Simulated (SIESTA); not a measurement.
## Effort and miss along a sweep of SCF.FreeE.Tolerance: PdIn (P1, 2 atoms in the cell)

```yaml
crystal:
  lattice:
    - [3.25000, 0.00000, 0.00000]
    - [0.00000, 3.25000, 0.00000]
    - [0.00000, 0.00000, 3.25000]
  atoms:
    - { symbol: In, position: [0.49495, 0.50150, 0.49350] }
    - { symbol: Pd, position: [0.00505, 0.99850, 0.00650] }
```

Computed with GGA revPBE, numerical atomic orbitals TZP, PseudoDojo PBE standard norm-conserving potentials (rewritten from UPF to PSML) run with SIESTA 5.4.2.

Base settings: XC.functional = GGA; XC.authors = revPBE; potentials = PseudoDojo PBE standard; PAO.BasisSize = TZP; PAO.EnergyShift = 0.005 Ry; MeshCutoff = 300 Ry; kgrid.MonkhorstPack = 10 10 10; OccupationFunction = FD; ElectronicTemperature = 1160.45 K; MaxSCFIterations = 150.

Misses are taken against the tightest run, 1.0E-10 eV (SCF.DM.Tolerance: 1.0E-04 → default; SCF.DM.Converge: default → false; SCF.H.Converge: default → false; SCF.FreeE.Converge: default → true), which need not be fully converged itself. The energy is the free energy per atom.

Core times come from one kind of shared machine and are given to one figure; runs under 30 s give none.

The starting cell has typed, rounded lattice constants, without a prior relaxation at this level. Its atoms were displaced at random from the sites of space group no. 221. Spin polarisation is off. Values carry the incompleteness of an atom-centred basis. In the base run, with a pressure of about 8 GPa the cell is away from its equilibrium volume at this level.

| SCF.FreeE.Tolerance | energy less reference (meV/atom) | pressure less reference (GPa) | core time / reference (rough) |
|---|---|---|---|
| 1.0E-01 eV (SCF.DM.Tolerance: 1.0E-04 → default; SCF.DM.Converge: default → false; SCF.H.Converge: default → false; SCF.FreeE.Converge: default → true) | 23.25 | -0.37 | 0.2 |
| 1.0E-02 eV (SCF.DM.Tolerance: 1.0E-04 → default; SCF.DM.Converge: default → false; SCF.H.Converge: default → false; SCF.FreeE.Converge: default → true) | 23.25 | -0.37 | 0.2 |
| 1.0E-03 eV (SCF.DM.Tolerance: 1.0E-04 → default; SCF.DM.Converge: default → false; SCF.H.Converge: default → false; SCF.FreeE.Converge: default → true) | 0.00 | 0.00 | 0.2 |
| 1.0E-04 eV (SCF.DM.Tolerance: 1.0E-04 → default; SCF.DM.Converge: default → false; SCF.H.Converge: default → false; SCF.FreeE.Converge: default → true) | 0.00 | 0.00 | 0.3 |
| 1.0E-05 eV (SCF.DM.Tolerance: 1.0E-04 → default; SCF.DM.Converge: default → false; SCF.H.Converge: default → false; SCF.FreeE.Converge: default → true) | 0.00 | 0.00 | 0.2 |
| 1.0E-06 eV (SCF.DM.Tolerance: 1.0E-04 → default; SCF.DM.Converge: default → false; SCF.H.Converge: default → false; SCF.FreeE.Converge: default → true) | 0.00 | 0.00 | 0.3 |
| 1.0E-08 eV (SCF.DM.Tolerance: 1.0E-04 → default; SCF.DM.Converge: default → false; SCF.H.Converge: default → false; SCF.FreeE.Converge: default → true) | 0.00 | 0.00 | 0.4 |
| 1.0E-10 eV (SCF.DM.Tolerance: 1.0E-04 → default; SCF.DM.Converge: default → false; SCF.H.Converge: default → false; SCF.FreeE.Converge: default → true) | 0.00 | 0.00 | 1 |

Coarsest setting among those run that, with all tighter ones, holds the energy within 20 meV/atom of the reference: 1.0E-03 eV (SCF.DM.Tolerance: 1.0E-04 → default; SCF.DM.Converge: default → false; SCF.H.Converge: default → false; SCF.FreeE.Converge: default → true), off by 0.00 meV/atom; it needs about 0.2 of the reference's time.

Left out of this page: 1 run of the series stopped by limits of time or memory.
